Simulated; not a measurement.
WS2 on BP-ML (WS2 trigonal-prismatic (1H); BP-ML is planar boron phosphide; facing S atop B, held by symmetry; BP-ML a predicted or substrate-bound sheet, here free; layers strained to one cell), space group P3m1.

The geometry comes from a PBE+D3(BJ) relaxation.

```yaml
crystal:
  lattice:
    - [3.20577, 0.00000, 0.00000]
    - [-1.60289, 2.77628, 0.00000]
    - [0.00000, 0.00000, 24.49000]
  atoms:
    - { symbol: B, position: [0.33333, 0.66667, 0.36472] }
    - { symbol: P, position: [0.66667, 0.33333, 0.36478] }
    - { symbol: S, position: [0.33333, 0.66667, 0.50659] }
    - { symbol: W, position: [0.00000, 0.00000, 0.57019] }
    - { symbol: S, position: [0.33333, 0.66667, 0.63389] }
```

All values below come from PBE+D3(BJ) with spin-orbit coupling (plane waves to 420 eV, PAW).  Its k-point mesh 12×12×1, Fermi–Dirac width 0.01 eV. A dipole correction is on.

Question: List the levels next to the gap at Γ of this cell's own (folded) zone, from the top of the valence band (the table ends after a fixed count of bands, which can cut a degenerate set).

Answer: 
```json
[
 {"band": "v8", "E − E_v (eV)": "-2.054"},
 {"band": "v7", "E − E_v (eV)": "-2.054"},
 {"band": "v6", "E − E_v (eV)": "-1.698"},
 {"band": "v5", "E − E_v (eV)": "-1.698"},
 {"band": "v4", "E − E_v (eV)": "-1.669"},
 {"band": "v3", "E − E_v (eV)": "-1.669"},
 {"band": "v2", "E − E_v (eV)": "-0.349"},
 {"band": "v1", "E − E_v (eV)": "-0.349"},
 {"band": "c1", "E − E_v (eV)": "2.280"},
 {"band": "c2", "E − E_v (eV)": "2.280"},
 {"band": "c3", "E − E_v (eV)": "2.326"},
 {"band": "c4", "E − E_v (eV)": "2.326"},
 {"band": "c5", "E − E_v (eV)": "2.620"},
 {"band": "c6", "E − E_v (eV)": "2.620"},
 {"band": "c7", "E − E_v (eV)": "2.632"},
 {"band": "c8", "E − E_v (eV)": "2.632"}
]
```
